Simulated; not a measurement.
The parent structure is InP in the zinc blende structure (space group F-43m, No. 216; a = 5.960 Å). Axes: x, y, z lie along the cube axes.

Method: Kohn–Sham DFT with the PBE functional, run with PAW and 420 eV plane waves, no SOC, earlier PAW set.

For the base:

Band gap: 0.44 eV
Electron mass: 0.037 mₑ (at Γ)
Gap character: direct at Γ

The change: biaxial strain −0.72 %, plane normal [001], relaxed out of plane (Cartesian); in-plane vectors clamped, the third vector and the atoms free.

### Question
Estimate the effect on the energy relative to the base, band gap, electron mass and gap character.

### Answer
The energy rises by 0.7 meV/atom; the band gap rises by 0.01 eV (0.44 eV → 0.45 eV); the electron mass (principal values) goes from 0.037 mₑ (at Γ) to 0.038, 0.038, 0.042 mₑ (at Γ); the gap character remains direct at Γ.

Masses are band curvatures over ±0.01 Å⁻¹ around the edge. One number stands for values within 4 % of each other. Whether these cells are dynamically stable was not tested. k-point labels follow each cell's own Brillouin zone.
